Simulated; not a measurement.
Output of an unnamed-code run (abridged):

```
WARN dft: RAYON_NUM_THREADS=1 ignored (pool sized by the plan → 1); use --threads N
Pseudopotentials: kind: paw
Pseudopotential: Co, paw, valence charge 17
Pseudopotential: O, paw, valence charge 6
Crystal: 8 atoms, lattice volume = 182.882 Å³
Basis set: ecut = 420.4159175005146 eV, 3517 PW (Γ), exchange–correlation on 48×60×288 points (8 copies of the dense FFT grid, shifted against one another)
Bands: 63, of which v1, the nominal top of the filled ones, is band 46 counted from 1 (45 counted from 0)
Symmetry: 16 space group operations
Space group: P4/nmm (ITA 129), of the structure as read, at distance tolerance 5.7e-5 Å
Magnetic group: BNS 129.411 (UNI 1071), of the structure as read, at distance tolerance 5.7e-5 Å
k-points: 15 of 64
Initial density: superposition of atomic densities (neutral atoms: chi_scale 0, normalization atom)
Starting moments: Σ|m| = 12 μB on 4 of 8 sites
Initial wavefunctions: pseudopotential atomic-orbital guess
Eigensolver: davidson
Functional: x = pbe(κ = 0.804, μ = 0.2195149727645171), c = pbe(β = 0.06672455060314922)
SCF iter   1: F=—  HF=-22770.180515 eV  |F-HF|=—  |Δ(HF+E_count)|=         —  Δρ=5.52e-2 (↑5.52e-2 ↓5.10e-2)  dr2=1.86e1  dr2_m=7.07e-1  M=12.032 μB ∫|m|=12.062 μB  β_m=0.30  ethr=3.10e-3  ⟨swp⟩=7.4  Hψ=8037  notcnv=0  defer=6
Mixer restart at iter 1: flushing history
all-band conjugate gradients solve this SCF's bands
preconditioner: auto → LDOS
spin=Collinear: LDOS preconditioning applied to the charge; magnetization (m = ρ↑ − ρ↓) channel mixes plain (no charge-response kernel on spin).
SCF iter   2: F=—  HF=-22769.001097 eV  |F-HF|=—  |Δ(HF+E_count)|=    1.18e0  Δρ=3.82e-2 (↑3.82e-2 ↓3.56e-2)  dr2=8.90e0  dr2_m=3.52e-1  M=12.028 μB ∫|m|=12.058 μB  β_m=0.48  ethr=3.10e-3  ⟨swp⟩=2.3  Hψ=3348  notcnv=0  defer=172
   [... lines left out ...]
SCF iter  14: F=—  HF=-22767.809105 eV  |F-HF|=—  |Δ(HF+E_count)|=   2.18e-7  Δρ=1.02e-5 (↑5.47e-6 ↓1.02e-5)  dr2=1.61e-7  dr2_m=4.04e-8  M=11.728 μB ∫|m|=11.794 μB  β_m=0.95  ethr=4.06e-10  ⟨swp⟩=2.2  Hψ=3245  notcnv=0  defer=198
SCF iter  15: F=—  HF=-22767.809105 eV  |F-HF|=—  |Δ(HF+E_count)|=   1.69e-9  Δρ=7.64e-6 (↑4.80e-6 ↓7.64e-6)  dr2=1.15e-7  dr2_m=1.80e-8  M=11.728 μB ∫|m|=11.794 μB  β_m=0.97  ethr=1.75e-10  ⟨swp⟩=2.0  Hψ=3273  notcnv=0  defer=198
SCF iter  16: F=—  HF=-22767.809105 eV  |F-HF|=—  |Δ(HF+E_count)|=   2.37e-8  Δρ=3.28e-6 (↑1.30e-6 ↓3.28e-6)  dr2=1.43e-8  dr2_m=5.74e-9  M=11.728 μB ∫|m|=11.794 μB  β_m=0.98  ethr=1.25e-10  ⟨swp⟩=2.1  Hψ=3130  notcnv=0  defer=198
SCF iter  17: F=-22767.809105 eV  HF=-22767.809105 eV  |F-HF|=6.92e-8  |Δ(HF+E_count)|=   2.22e-8  Δρ=4.96e-6 (↑6.11e-7 ↓4.96e-6)  dr2=7.59e-8  dr2_m=1.08e-8  M=11.728 μB ∫|m|=11.794 μB  ethr=1.55e-11  ⟨swp⟩=12.3  Hψ=9763  notcnv=0
SCF 1 converged in 17 iterations: F = -22767.809105 eV  dr2 = 7.59e-8
Crystal: 8 atoms, lattice volume = 182.882 Å³
Symmetry: 4 space group operations
k-points: 21 of 64
Initial density: read from a saved state, or passed on in memory by an earlier SCF of this step, an earlier step, the calling program or the single point that …
Starting moments: Σ|m| = 12 μB on 4 of 8 sites; this step starts from the density that it was given
Initial wavefunctions: those read from a saved state, or passed on in memory by an earlier step or the calling program
iter 1 solved again at ethr=8.25e-11 eV; its pass at ethr=1.09e-6 eV (dr2=7.59e-8 eV) is discarded
SCF iter   1: F=—  HF=-22767.809105 eV  |F-HF|=—  |Δ(HF+E_count)|=         —  Δρ=4.96e-6 (↑6.10e-7 ↓4.96e-6)  dr2=7.59e-8  dr2_m=1.08e-8  M=11.728 μB ∫|m|=11.794 μB  ethr=8.25e-11  ⟨swp⟩=1.0  Hψ=10632  notcnv=0
preconditioner: auto → LDOS
spin=Collinear: LDOS preconditioning applied to the charge; magnetization (m = ρ↑ − ρ↓) channel mixes plain (no charge-response kernel on spin).
SCF iter   2: F=—  HF=-22767.809292 eV  |F-HF|=—  |Δ(HF+E_count)|=   1.87e-4  Δρ=4.92e-4 (↑2.14e-4 ↓4.92e-4)  dr2=4.76e-4  dr2_m=8.20e-5  M=11.727 μB ∫|m|=11.793 μB  ethr=1.09e-6  ⟨swp⟩=1.1  Hψ=9662  notcnv=0
SCF iter   3: F=—  HF=-22767.809369 eV  |F-HF|=—  |Δ(HF+E_count)|=   7.70e-5  Δρ=8.38e-4 (↑6.99e-5 ↓8.38e-4)  dr2=2.36e-3  dr2_m=2.61e-4  M=11.726 μB ∫|m|=11.792 μB  ethr=8.56e-7  ⟨swp⟩=1.0  Hψ=6725  notcnv=0
SCF iter   4: F=—  HF=-22767.809388 eV  |F-HF|=—  |Δ(HF+E_count)|=   1.94e-5  Δρ=2.60e-5 (↑1.67e-5 ↓2.60e-5)  dr2=1.93e-6  dr2_m=1.24e-7  M=11.724 μB ∫|m|=11.790 μB  ethr=1.09e-6  ⟨swp⟩=1.0  Hψ=5460  notcnv=0
SCF iter   5: F=—  HF=-22767.809389 eV  |F-HF|=—  |Δ(HF+E_count)|=   4.57e-7  Δρ=2.71e-6 (↑2.20e-6 ↓2.71e-6)  dr2=3.43e-8  dr2_m=2.60e-9  M=11.724 μB ∫|m|=11.790 μB  ethr=1.09e-10  ⟨swp⟩=2.5  Hψ=9259  notcnv=0
   [... lines left out ...]
Crystal: 8 atoms, lattice volume = 182.882 Å³
preconditioner: auto → LDOS
spin=Collinear: LDOS preconditioning applied to the charge; magnetization (m = ρ↑ − ρ↓) channel mixes plain (no charge-response kernel on spin).
WARN: an SCF from antiferromagnetic starting moments (3.00, -3.00, -3.00, 3.00, 0.00, 0.00, 0.00, 0.00 Bohr magnetons, atom by atom) was not made, by what the …
Absolute magnetization: 11.7940 μB (∫|ρ↑−ρ↓|, with the PAW one-centre terms)
Free energy (F): -22767.809105 eV
Fermi energy:    3.619501 eV
   [... lines left out ...]
  max |Σ_I F_I| component: 5.17e-26 eV/Å
--- Stress (GPa, compression-positive) ---
       -3.858949       0.000000       0.000000
        0.000000      -3.858949       0.000000
        0.000000       0.000000       0.115458
  P = ⅓ Tr σ = -2.5341 GPa (-25.341 kbar)
  The stress holds the Pulay correction. Without it, at fixed plane waves, as pw.x and ABINIT print it: P = -2.8468 GPa
--- Band table (eV; the first three rows and the last of 30) ---
  k-point 0 ↑: bands = ["-93.3205", "-93.3180", "-93.1635", "-93.1635", "-56.6015", "-56.6004", "-56.6004", "-56.5986", "-56.5986", "-56.5928", "-56.5928", "-56.5869", "-56.5869", "-56.5833", "-56.1278", "-56.1278", "-16.5141", "-15.9701", [...]
  k-point 1 ↑: bands = ["-93.3203", "-93.3179", "-93.1633", "-93.1633", "-56.6051", "-56.6030", "-56.5997", "-56.5982", "-56.5974", "-56.5973", "-56.5925", "-56.5901", "-56.5870", "-56.5823", "-56.1276", "-56.1276", "-16.4102", "-15.8871", [...]
  k-point 2 ↑: bands = ["-93.3195", "-93.3177", "-93.1629", "-93.1629", "-56.6122", "-56.6095", "-56.6064", "-56.6006", "-56.5979", "-56.5970", "-56.5926", "-56.5920", "-56.5875", "-56.5820", "-56.1270", "-56.1270", "-16.1323", "-15.6818", [...]
  k-point 14 ↓: bands = ["-90.2156", "-90.2156", "-90.1920", "-90.1920", "-53.5984", "-53.5984", "-53.5885", "-53.5885", "-53.5785", "-53.5785", "-53.5757", "-53.5757", "-53.5414", "-53.5414", "-53.4841", "-53.4841", "-14.7790", "-14.7790", [...]
```

The structure:

```
CELL_PARAMETERS angstrom
      2.99721     0.00000     0.00000
     -2.99721     2.99721     0.00000
      0.00000     0.00000    20.35799
ATOMIC_POSITIONS crystal
  Co 0.00000 0.00000 0.44795
  Co 0.00000 0.50000 0.34385
  Co 0.00000 0.00000 0.65616
  Co 0.00000 0.50000 0.55205
  O  0.00000 0.50000 0.44795
  O  0.00000 0.00000 0.34385
  O  0.00000 0.50000 0.65616
  O  0.00000 0.00000 0.55205
```
Moments meant for the start (each program seeds them in its own way; μB, in the order of the atoms Co Co Co Co O O O O): 3.0 3.0 3.0 3.0 0.0 0.0 0.0 0.0.

**Question.** What input produced this log?

**Answer.** Other spellings and defaults could give the same log, and not every line can be read from it. The input that was run (DFT, PBE, plane waves, default PAW files):

Unnamed-code input:
```yaml
crystal:
  lattice:
    - [2.997214, 0.000000, 0.000000]
    - [-2.997214, 2.997214, 0.000000]
    - [0.000000, 0.000000, 20.357995]
  atoms:
    - { symbol: Co, position: [0.000000, 0.000000, 0.447947], spin: 3.0 }
    - { symbol: Co, position: [0.000000, 0.500000, 0.343845], spin: 3.0 }
    - { symbol: Co, position: [0.000000, 0.000000, 0.656155], spin: 3.0 }
    - { symbol: Co, position: [0.000000, 0.500000, 0.552053], spin: 3.0 }
    - { symbol: O, position: [1.000000, 0.500000, 0.447947] }
    - { symbol: O, position: [0.000000, 0.000000, 0.343845] }
    - { symbol: O, position: [1.000000, 0.500000, 0.656155] }
    - { symbol: O, position: [0.000000, 0.000000, 0.552053] }
basis:
  ecutwfc: 30.9 Ry
kpoints:
  mp_grid: { grid: [8, 8, 1] }
hamiltonian:
  xc: pbe
  pseudopotentials: { kind: paw }
magnetization:
  spin_polarized: true
scf:
  occupations: { method: fermi_dirac, width: 0.0037 Ry }
output:
  forces: true
  eigenvalues: true
  stress: true
```

The starting cell has typed, rounded lattice constants, without a prior relaxation at this level. The slab is cut from that crystal, and its faces are unrelaxed. Its lattice was rescaled by up to half a per cent. The magnetic order is the one reached from the typed start; others were not searched systematically. The program warned that, by what it read of turns of the moments, another magnetic order lies lower.

The unnamed code is a quantum-chemistry and plane-wave program.
